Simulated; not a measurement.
Here is the system:

```yaml
crystal:
  lattice:
    - [0.00000, 1.78579, 1.75900]
    - [1.78579, 0.00000, 1.75900]
    - [1.78579, 1.78579, 0.00000]
  atoms:
    - { symbol: C, position: [0.00000, 0.00000, 0.00000] }
    - { symbol: C, position: [0.25000, 0.25000, 0.25000] }
```

No spin polarisation.

Level of theory: PBE (PAW, spin-orbit coupling left out). Settings: 16×16×16 k-points, 0.05 eV Fermi–Dirac smearing.

Question: What smallest direct gap does the calculation give?

Answer: 5.35 eV.

Question: Estimate the hole mass.

Answer: 0.53 mₑ along z, 0.28 mₑ across (at Γ).

Question: Estimate the pressure (mean of the normal stresses, compression positive).

Answer: 6.74 GPa.

The cells carry an imposed strain or load. Effective masses come from finite differences of ±0.01 Å⁻¹. No phonon test of stability was made. The cell was made from C in the diamond structure (space group Fd-3m, No. 227) by this change: uniaxial strain ε_zz = −1.50 %.
